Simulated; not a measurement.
Band offset of AlP/GaP (110) on GaAs by the potential line-up, from a (110) superlattice of 7 layers of AlP and 7 of GaP (both in the zinc blende type), in-plane lattice that of GaAs; the cell holds Al7P14Ga7; the substrate's cell, relaxed on its own mesh, departs from cubic by 0.1 %. Offsets are the edge of GaP less that of AlP.

Values marked by level come from PBE (plane waves to 420 eV, PAW); HSE06 (plane waves to 420 eV, PAW); HSE06 with spin-orbit coupling (plane waves to 420 eV, PAW). Geometries and values that name no level are of the first. Values not marked SOC have no spin–orbit coupling; PBE gaps are too small against experiment. Its k-point mesh 6×4×1, Fermi–Dirac width 0.01 eV. HSE06 ran on meshes of its own (4×3×1, 5×4×5, 4×3×5); its edges and gaps are taken over the mesh and over extra points off it, mostly where PBE has its edges.

```
quantity (eV)                                          AlP    GaP
---------------------------------------------------  -----  -----
valence edge over the bulk's mean potential (HSE06)  2.061  2.612
conduction edge over the same (HSE06)                4.107  4.171
```

In the superlattice the mean electrostatic potential energy in GaP lies -0.124 eV against that in AlP (PBE).

Work out the offsets.

Valence: 2.612 − (2.061) + (-0.124) = +0.43 eV. Conduction: 4.171 − (4.107) + (-0.124) = -0.06 eV.
